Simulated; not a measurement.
Take InAgTe₂ in the chalcopyrite structure (space group I-42d, No. 122; a = 6.431 Å, c = 12.767 Å) as the base.

Calculations: PBEsol, PAW, 420 eV (without spin-orbit coupling).

For the base:

* **Volume per atom**: 33.00 Å³

Perturbation: full substitution Te → I, then cell and atoms are relaxed.

Tabulated Pauling electronegativity and covalent radius: Te 2.10, 1.38 Å; I 2.66, 1.39 Å.

**Question.** What is the hole mass after the substitution, and what happens to the volume per atom?

**Answer.** The hole mass amounts to 0.71 mₑ along c, 1.3 mₑ across (at Γ); the volume per atom grows by 1.20 Å³ (33.00 Å³ → 34.20 Å³).

With I and Te present, leaving out spin-orbit coupling can change the band edges. The levels and masses belong to the bands next to the band gap. Effective masses come from finite differences of ±0.01 Å⁻¹. No phonon test of stability was made. As relaxed here, InAgI2 is a hypothetical phase, not in the database extracts checked. InAgI2 kept the space group I-42d on relaxing, but its cell went to a = 8.186 Å, c = 8.167 Å, and the shortest In–I distances are 3.38 Å, against 2.81 Å for In–Te in the base. It is no longer a chalcopyrite, so the change in volume includes this change of structure.
